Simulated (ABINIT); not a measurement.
ABINIT run on zinc-blende InP with one atom displaced (R3m, 2 atoms in the cell): relaxation of the atoms.

Level of theory: LDA (PW92), PAW (JTH v2.0 LDA PAW) (plane waves; ABINIT).

This input was run:

```
# InP, JTH v2.0 LDA PAW
pp_dirpath "./"
pseudos "In.LDA_PW-JTH.xml, P.LDA_PW-JTH.xml"
acell 3*1.0 Angstrom
rprim
         0.0000000000    2.9261950000    2.9261950000
         2.9261950000   -0.0000000000    2.9261950000
         2.9261950000    2.9261950000   -0.0000000000
natom 2
ntypat 2
znucl 49 15
typat 1 2
xred
         0.0147980000    0.0147980000    0.0147980000
         0.2500000000    0.2500000000    0.2500000000
ecut 21
pawecutdg 42
pawxcdev 0
occopt 3
tsmear 0.02 eV
nband 14
kptopt 1
ngkpt 5 5 5
nshiftk 1
shiftk 0 0 0
nstep 80
tolvrs 1.0e-12
ionmov 2
ntime 40
tolmxf 0.000972
prtwf 0
prtden 0
prtvol 1
enunit 2
```

Output, abridged:

```
--- !BeginCycle
solver: {iscf: 17, nstep: 80, nline: 4, wfoptalg: 10, }
tolerances: {tolvrs: 1.00E-12, }
...

     iter   Etot(hartree)      deltaE(h)  residm     nres2
 ETOT  1  -64.867354366405    -6.487E+01 8.562E-02 3.989E+00
 ETOT  2  -64.897031441842    -2.968E-02 8.697E-03 8.459E-01
 ETOT  3  -64.896171197790     8.602E-04 1.356E-03 1.347E-01
 ETOT  4  -64.895944279141     2.269E-04 4.660E-04 6.270E-03
 ETOT  5  -64.895953144743    -8.866E-06 3.463E-05 4.706E-04
   [... 4 lines left out ...]
 ETOT 10  -64.895953904280    -2.251E-11 1.467E-06 1.094E-09
 ETOT 11  -64.895953904281    -7.674E-13 3.641E-07 9.745E-11
 ETOT 12  -64.895953904282    -1.677E-12 6.708E-07 7.689E-12
 ETOT 13  -64.895953904282     2.984E-13 2.117E-07 6.735E-13
 At SCF step   13       nres2   =  6.73E-13 < tolvrs=  1.00E-12 =>converged.

 Cartesian components of stress tensor (hartree/bohr^3)
  sigma(1 1)=  1.27366242E-05  sigma(3 2)= -9.29984598E-05
  sigma(2 2)=  1.27366242E-05  sigma(3 1)= -9.29984598E-05
  sigma(3 3)=  1.27366242E-05  sigma(2 1)= -9.29984598E-05

 ----iterations are completed or convergence reached----

 reduced coordinates (array xred) for    2 atoms
       0.007644133947      0.007644133947      0.007644133947
       0.257153866053      0.257153866053      0.257153866053
 cartesian forces (eV/Angstrom) at end:
    1     -0.02099372819001    -0.02099372819001    -0.02099372819001
    2      0.02099372819001     0.02099372819001     0.02099372819001
 frms,max,avg= 2.0993728E-02 2.0993728E-02   2.154E-03  2.154E-03  2.154E-03 e/A
   [... lines left out ...]
 Fermi (or HOMO) energy (hartree) =   0.17846   Average Vxc (hartree)=  -0.35393
 Fermi (or HOMO) energy (eV) =   4.85623   Average Vxc (eV)=  -9.63081
total_energy        : -6.48999099948613E+01
   [... lines left out ...]
...

     1       -0.007153866053     -0.007153866053     -0.007153866053
     2        0.007153866053      0.007153866053      0.007153866053

-Cartesian components of stress tensor (GPa)         [Pressure= -1.0754E+00 GPa]
- sigma(1 1)=  1.07540426E+00  sigma(3 2)= -7.84488409E-02
- sigma(2 2)=  1.07540426E+00  sigma(3 1)= -7.84488409E-02
- sigma(3 3)=  1.07540426E+00  sigma(2 1)= -7.84488409E-02

 Calculation completed.
```

The run converged. 

Summary of the result:
```
Property                                               Result
------------------------------------------------  -----------
Free energy E − TS                                -1766.02 eV
Top of the valence band (on the code's own zero)      4.61 eV
Gap on the k-point mesh                               0.47 eV
Pressure                                            -1.08 GPa
Largest force (vector length)                      0.036 eV/Å
Relaxation steps                                            4
```

The starting cell has typed, rounded lattice constants, without a prior relaxation at this level. Its lattice was rescaled by up to half a per cent. For this run, on top of that: one atom moved by 0.15 angstrom. The relaxation keeps the R3m symmetry of its start, which still allows the ideal zinc-blende positions. It stopped just short of them, because the force threshold is loose.

Cost on one core of a shared machine: roughly 70 s.
